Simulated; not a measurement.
## Pressure series in Zn2SnO4

The reference is Zn$_{2}$SnO$_{4}$ in the spinel structure (space group Fd-3m, No. 227; a = 8.6367 Å; a hypothetical normal spinel with Sn on the tetrahedral and Zn on the octahedral sites). Real Zn$_{2}$SnO$_{4}$ is an inverse spinel, with Zn on the tetrahedral sites and Zn and Sn sharing the octahedral ones, so these gaps are not those of the real material.

Cell and atoms are relaxed at each pressure.

All numbers come from PBEsol (plane waves to 420 eV, PAW, no SOC).

```csv
pressure (GPa),band gap (eV)
-2,0.41
-1,0.43
0,0.44
0.3,0.45
0.7,0.46
1.5,0.47
3,0.49
7.5,?
10,0.59
```

Q: Fit E_g = E₀ + αP + βP² to the rows shown and predict the withheld row.

A: Least squares on the printed values gives E₀ = 0.44 eV, α = 16.4 meV/GPa, β = -0.19 meV/GPa² (largest residual 0.00 eV); this predicts 0.56 eV, and the run gives 0.55 eV, in agreement.

Load acts through the strain it causes; cell and atoms are relaxed under it. Whether these cells are dynamically stable was not tested. Competing high-pressure phases were not computed.

The program is a quantum-chemistry and plane-wave code.
